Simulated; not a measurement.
Results of PBEsol-D3(BJ) (plane waves, PAW) for spinel ZnAl₂O₄.

Excerpt of the program's output:

```
Crystal: 14 atoms, lattice volume = 130.283 Å³
Basis set: ecut = 520 eV, 3479 PW (Γ), exchange–correlation on 90×90×90 points (8 copies of the dense FFT grid, shifted against one another)
Bands: 56, of which v1, the nominal top of the filled ones, is band 42 counted from 1 (41 counted from 0)
Symmetry: 48 space group operations
Space group: Fd-3m (ITA 227), of the structure as read, at distance tolerance 5.1e-5 Å
k-points: 29 of 512
Functional: x = pbesol(κ = 0.804, μ = 0.12345679012345678), c = pbesol(β = 0.046)
SCF iter   1: F=—  HF=-13166.808467 eV  |F-HF|=—  |Δ(HF+E_count)|=         —  Δρ=1.57e-2  dr2=2.51e-1
SCF iter   2: F=—  HF=-13166.732974 eV  |F-HF|=—  |Δ(HF+E_count)|=   7.55e-2  Δρ=2.25e-3  dr2=3.91e-3
  ...
SCF iter   7: F=—  HF=-13166.732801 eV  |F-HF|=—  |Δ(HF+E_count)|=   9.61e-5  Δρ=4.47e-6  dr2=2.35e-8
SCF iter   8: F=-13166.732801 eV  HF=-13166.732801 eV  |F-HF|=1.16e-10  |Δ(HF+E_count)|=   1.19e-8  Δρ=7.84e-7  dr2=5.70e-10
SCF 1 converged in 8 iterations: F = -13166.732801 eV  dr2 = 5.70e-10
SCF converged after 8 iterations
Free energy (F): -13166.732801 eV
Internal energy: -13166.732801 eV  (E = F + TS)
E sigma→0 (E₀):  -13166.732801 eV
Fermi energy:    9.689234 eV
--- Forces (eV/Å), atoms counted from 1 ---
  atom   1  Al     0.00000000     0.00000000     0.00000000
  atom   2  Al    -0.00000000     0.00000000     0.00000000
  atom   3  Al     0.00000000    -0.00000000     0.00000000
  atom   4  Al     0.00000000     0.00000000     0.00000000
  atom   5  Zn     0.00000000     0.00000000     0.00000000
  atom   6  Zn     0.00000000    -0.00000000     0.00000000
  atom   7  O     -0.00003641     0.00003641    -0.00003641
  atom   8  O     -0.00003641     0.00003641     0.00003641
  atom   9  O     -0.00003641    -0.00003641     0.00003641
  atom  10  O      0.00003641    -0.00003641     0.00003641
  atom  11  O      0.00003641     0.00003641     0.00003641
  atom  12  O     -0.00003641    -0.00003641    -0.00003641
  atom  13  O      0.00003641    -0.00003641    -0.00003641
  atom  14  O      0.00003641     0.00003641    -0.00003641
--- Stress (GPa, compression-positive) ---
        0.000397      -0.000000       0.000000
       -0.000000       0.000397      -0.000000
        0.000000      -0.000000       0.000397
  P = ⅓ Tr σ = 0.0004 GPa (0.004 kbar)
```

Write an input file that could have produced this run (the log leaves some choices open).

One answer among several that fit: 
Input:
```yaml
crystal:
  lattice:
    - [0.0, 4.0236405814, 4.0236405814]
    - [4.0236405814, 0.0, 4.0236405814]
    - [4.0236405814, 4.0236405814, 0.0]
  atoms:
    - { symbol: Al, position: [0.625, 0.125, 0.625] }
    - { symbol: Al, position: [0.125, 0.625, 0.625] }
    - { symbol: Al, position: [0.625, 0.625, 0.125] }
    - { symbol: Al, position: [0.625, 0.625, 0.625] }
    - { symbol: Zn, position: [0.0, 0.0, 0.0] }
    - { symbol: Zn, position: [0.25, 0.25, 0.25] }
    - { symbol: O, position: [0.3887514881, 0.8337455357, 0.3887514881] }
    - { symbol: O, position: [0.4162544643, 0.8612485119, 0.8612485119] }
    - { symbol: O, position: [0.3887514881, 0.3887514881, 0.8337455357] }
    - { symbol: O, position: [0.8612485119, 0.4162544643, 0.8612485119] }
    - { symbol: O, position: [0.3887514881, 0.3887514881, 0.3887514881] }
    - { symbol: O, position: [0.8612485119, 0.8612485119, 0.8612485119] }
    - { symbol: O, position: [0.8337455357, 0.3887514881, 0.3887514881] }
    - { symbol: O, position: [0.8612485119, 0.8612485119, 0.4162544643] }
basis:
  ecutwfc: 520
  ecutrho_ratio: 4
  xc_grid: 2
kpoints:
  mp_grid: { grid: [8, 8, 8] }
  band_path:
    path:
      - [0.0, 0.0, 0.0]
      - [0.071429, 0.0, 0.071429]
      - [0.142857, 0.0, 0.142857]
      - [0.214286, 0.0, 0.214286]
      - [0.285714, 0.0, 0.285714]
      - [0.357143, 0.0, 0.357143]
      - [0.428571, 0.0, 0.428571]
      - [0.5, 0.0, 0.5]
      - [0.5625, 0.125, 0.5625]
      - [0.625, 0.25, 0.625]
      - [0.375, 0.375, 0.75]
      - [0.328125, 0.328125, 0.65625]
      - [0.28125, 0.28125, 0.5625]
      - [0.234375, 0.234375, 0.46875]
      - [0.1875, 0.1875, 0.375]
      - [0.140625, 0.140625, 0.28125]
      - [0.09375, 0.09375, 0.1875]
      - [0.046875, 0.046875, 0.09375]
      - [0.083333, 0.083333, 0.083333]
      - [0.166667, 0.166667, 0.166667]
      - [0.25, 0.25, 0.25]
      - [0.333333, 0.333333, 0.333333]
      - [0.416667, 0.416667, 0.416667]
      - [0.5, 0.5, 0.5]
      - [0.5, 0.45, 0.55]
      - [0.5, 0.4, 0.6]
      - [0.5, 0.35, 0.65]
      - [0.5, 0.3, 0.7]
      - [0.5, 0.25, 0.75]
      - [0.5, 0.166667, 0.666667]
      - [0.5, 0.083333, 0.583333]
    npoints: 1
hamiltonian:
  xc: pbesol
  dispersion: d3bj
  pseudopotentials: { kind: paw }
scf:
  occupations: { method: fermi_dirac, width: 0.01 }
  convergence: { dr2_threshold: 0.0000000014 }
output:
  forces: true
  stress: true
  eigenvalues: true
  write_bands: true
```

The PAW data were made under PBE.

It cost around 40 core-seconds (rough) of CPU time.
